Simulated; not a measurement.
CH3 on the 1x1 (0001) surface of hexagonal WC (cut with top plane W), one in a 2x2 cell, started at the site 'over C at depth 1.4 Å'

Host crystal: hexagonal WC, a metal or without a clear band gap (PBE).

Calculation: r2SCAN, at the PBE geometry (plane waves to 500 eV, PAW).

Slab: 32 atoms, 8.4 Å thick at the start under the adsorbate (thin: gaps and levels are the slab's own); k 6x6x1, smearing 0.1 eV, dipole-corrected; single point; on the structure that PBE left under its start's symmetry; no spin, no spin-orbit, no U, no dispersion correction. At the end it is bonded to 3 W. In PBE it is, or lies within 0.03 eV of, the lowest of the starts that converged; the order may differ at this level.

- adsorption energy against CH4(g) − ½ H2(g) at the same level = -0.61 eV
- work function of the top face = 3.47 eV
- change of the work function = -1.60 eV
- change of the step from the bottom to the top vacuum level, against the clean slab = -1.58 eV
- height of the binding atom over the mean of the host atoms within 0.3 Å of the top one = 1.599 Å
- nearest host atoms of the binding atom = W at 2.34 Å, W at 2.34 Å, W at 2.34 Å
- cost = roughly 4 core-minutes

A negative adsorption energy means that the adsorbate is more stable on the surface than in its reference.
